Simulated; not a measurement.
Results of r²SCAN (plane waves, PAW) for CuCl2 (C2/m, No. 12).

Run with plane-wave cutoff 560 eV, 20×20×10 k mesh (along the axes of the cell as run), Fermi–Dirac smearing 0.05 eV, spin-polarised start, scalar-relativistic PAW data made under PBE.

Computed at the level's own relaxed cell.

Problem. Give the computed band gap and Γ–Γ gap.

Solution. 
- band gap = 0.73 eV (on the SCF k mesh)
- Γ–Γ gap = 1.42 eV

Note: the magnetic order was assumed, not searched for or taken from measurement; the cell has widely spaced layers and the level no dispersion term, so their spacing and the moduli can rest on weak binding.
